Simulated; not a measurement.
System: Rh vacancy in AlRh (Pm-3m) (neutral cell). Method: PBE, PAW (plane waves to 420 eV).

54-site cell at the relaxed PBE lattice, a 2×2×2 k-point mesh shifted by half a step, smearing 0.10 eV, spin-restricted, no finite-size correction. No zero-point or tunnelling terms. Forms of the defect that were not tried may lie lower.

Barriers: single points on a 3×3×3 k-point mesh shifted by half a step at the bands' geometries.

Relaxed starting cell (atoms counted from 1):

```
CELL_PARAMETERS angstrom
      9.00569     0.00000     0.00000
      0.00000     9.00569     0.00000
      0.00000     0.00000     9.00569
ATOMIC_POSITIONS crystal
  Al 0.00576 0.00603 0.00730
  Al 0.00572 0.00599 0.32748
  Al 0.99925 0.99952 0.66738
  Al 0.00572 0.32621 0.00726
  Al 0.00577 0.32617 0.32743
  Al 0.99924 0.33269 0.66736
  Al 0.99925 0.66611 0.00079
  Al 0.99925 0.66610 0.33395
  Al 0.99980 0.66610 0.66737
  Al 0.32594 0.00600 0.00726
  Al 0.32591 0.00603 0.32745
  Al 0.33242 0.99952 0.66736
  Al 0.32590 0.32616 0.00730
  Al 0.32593 0.32620 0.32747
  Al 0.33242 0.33269 0.66737
  Al 0.33242 0.66610 0.00078
  Al 0.33242 0.66611 0.33396
  Al 0.33187 0.66610 0.66737
  Al 0.66584 0.99951 0.00078
  Al 0.66583 0.99952 0.33396
  Al 0.66583 0.00007 0.66737
  Al 0.66583 0.33269 0.00078
  Al 0.66584 0.33269 0.33396
  Al 0.66584 0.33214 0.66737
  Al 0.66583 0.66611 0.00134
  Al 0.66583 0.66611 0.33340
  Al 0.66583 0.66610 0.66737
  Rh 0.16583 0.16610 0.50204
  Rh 0.16583 0.16610 0.83270
  Rh 0.16583 0.50077 0.16736
  Rh 0.16583 0.49871 0.49997
  Rh 0.16584 0.49871 0.83477
  Rh 0.16584 0.83143 0.16737
  Rh 0.16584 0.83351 0.49997
  Rh 0.16583 0.83351 0.83477
  Rh 0.50051 0.16610 0.16737
  Rh 0.49843 0.16611 0.49996
  Rh 0.49844 0.16611 0.83477
  Rh 0.49843 0.49870 0.16736
  Rh 0.49851 0.49877 0.50005
  Rh 0.49852 0.49878 0.83469
  Rh 0.49844 0.83351 0.16737
  Rh 0.49852 0.83342 0.50005
  Rh 0.49851 0.83342 0.83468
  Rh 0.83116 0.16610 0.16737
  Rh 0.83323 0.16611 0.49997
  Rh 0.83324 0.16610 0.83477
  Rh 0.83324 0.49870 0.16738
  Rh 0.83315 0.49879 0.50005
  Rh 0.83315 0.49878 0.83470
  Rh 0.83324 0.83351 0.16737
  Rh 0.83315 0.83342 0.50005
  Rh 0.83314 0.83342 0.83468
```

End state 1 differs by these moves (Å; atoms that move under 0.08 Å are left out):

```csv
atom,element,Δx,Δy,Δz
1,Al,0.00,0.00,-0.12
2,Al,-0.06,-0.06,0.06
3,Al,0.06,0.06,0.06
4,Al,0.00,0.00,-0.12
5,Al,-0.06,0.06,0.06
6,Al,0.06,-0.06,0.06
10,Al,0.00,0.00,-0.12
11,Al,0.06,-0.06,0.06
12,Al,-0.06,0.06,0.06
13,Al,0.00,0.00,-0.12
14,Al,0.06,0.06,0.06
15,Al,-0.06,-0.06,0.06
29,Rh,0.00,0.00,3.03
```

### Question
Give the forward and backward barriers to end state 1 at the level PBE, PAW.

### Answer
forward 3.19 eV, backward 3.19 eV; at the saddle point atom 29 has neighbours 4 Al at 2.34 Å. The saddle point's order was not checked, and it lies on a symmetry element of the cell, where a band can be held.
